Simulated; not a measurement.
PbSe: response to strain

The parent structure is PbSe in the rock salt structure (space group Fm-3m, No. 225; a = 6.218 Å). Axes: x, y, z lie along the cube axes.

Strains are applied to the cell and any free atomic positions relax; under biaxial strain the out-of-plane vector relaxes too.

Computed with plane-wave PAW DFT at the PBE level (unnamed code 420 eV), no SOC, earlier PAW set.

Notes on the quantities. pressure: mean of the normal stresses, compression positive.

| case | band gap | volume per atom | pressure | gap character |
|---|---|---|---|---|
| base | 0.44 eV | 30.05 Å³ | -0.01 GPa | direct at L |
| biaxial strain +0.55 %, plane normal [001], relaxed out of plane | … | … | … | direct at N |
| biaxial strain +1.26 %, plane normal [110], relaxed out of plane | 0.39 eV | 30.53 Å³ | -0.72 GPa | indirect, S → R |
| biaxial strain +4.69 %, plane normal [111], relaxed out of plane | 0.07 eV | 31.34 Å³ | -1.92 GPa | indirect, L → T |
| isotropic strain −3.35 % | 0.09 eV | 27.13 Å³ | 5.95 GPa | direct at L |
| isotropic strain −3.29 % | 0.10 eV | 27.18 Å³ | 5.81 GPa | direct at L |

Fill in the withheld entries from the trend.


- biaxial strain +0.55 %, plane normal [001], relaxed out of plane, band gap: 0.47 eV
- biaxial strain +0.55 %, plane normal [001], relaxed out of plane, volume per atom: 30.34 Å³
- biaxial strain +0.55 %, plane normal [001], relaxed out of plane, pressure: -0.45 GPa

A biaxial case was relaxed in a doubled cell and then solved in the primitive one. With Pb present, leaving out spin-orbit coupling can change the band edges. Stability against distortions was not tested. The zero or small gap of PbSe under biaxial strain +4.69 %, plane normal [111], relaxed out of plane, PbSe under isotropic strain −3.35 % and PbSe under isotropic strain −3.29 % can change with the level of theory. k-point labels follow each cell's own Brillouin zone.
